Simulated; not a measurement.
**The (100) surface of zinc-blende CdTe in its 1x1 cell (cut with top plane Te, bottom plane Te), relaxed from an ideal cut (the real face may reconstruct), outermost plane spacing 1.66 Å in the ideal cut (one of several cuts of this face), with 1 Te a cell over the bulk's ratio, from a spin-polarised start**

Calculation: PBE (plane waves to 420 eV, PAW).

Slab: 9 atoms, Cd4Te5, 13.2 Å thick at the start; k 6x6x1, smearing 0.025 eV, dipole-corrected; all atoms relaxed; held to the start's symmetry, so lower structures may exist; spin-polarised from one start with parallel moments (other orders not tried), ending with about 0.5 μB a cell, a value that depends on the mesh; orders that need a larger cell were not tried, no spin-orbit, no U. The slab shows no gap over 0.04 eV on its mesh.

The work function of the top face is 5.99 eV, the ionisation potential (bulk valence edge below the top vacuum level) is 5.91 eV and the energy released by relaxation is 0.028 eV. The cost is around 10 core-minutes (rough).
